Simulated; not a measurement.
AlAs under load (space group Imm2), r2SCAN with spin-orbit coupling, rigid bands. Condition of this run: uniaxial stress along [110] of 2 GPa (compression positive) (the target of the relaxation). Band gap 1.61 eV, N_c = 1.22e19 cm⁻³ and N_v = 1.02e19 cm⁻³ at 300 K, conductivity masses along z (a = (-0.02, 2.82, 2.86) Å; b = (2.82, -0.02, 2.86) Å; c = (2.79, 2.79, 0.00) Å) of 0.264 mₑ (electrons) and 0.603 mₑ (holes). Take k_BT = 0.02585 eV.

Task: Find the intrinsic carrier density and the intrinsic Fermi level.

Result: n_i = √(N_c N_v) exp(−E_g/2k_BT) = 1.12e19 × exp(−31.14) = 3.3e5 cm⁻³. The level lies (k_BT/2) ln(N_v/N_c) = -2 meV from mid-gap (positive towards the conduction band). Each 0.1 eV added to the gap lowers n_i by a factor of 6.9.

Task: What thermal injection velocity √(2k_BT/πm) limits a ballistic channel along the direction named?

Result: 1.05e7 cm/s for electrons and 6.93e6 cm/s for holes, a ratio of √(m_h/m_e) = 1.51, for dilute carriers.

Task: What built-in voltage has an abrupt junction with N_A = 1e16 and N_D = 1e18 cm⁻³, all dopants ionised?

Result: V_bi = E_g/e − (k_BT/e) ln(N_c N_v/(N_A N_D)) = 1.61 − 0.02585 × 9.43 = 1.37 V, for the computed gap.

Rigid bands with the computed gap; masses take one relaxation time for all states.
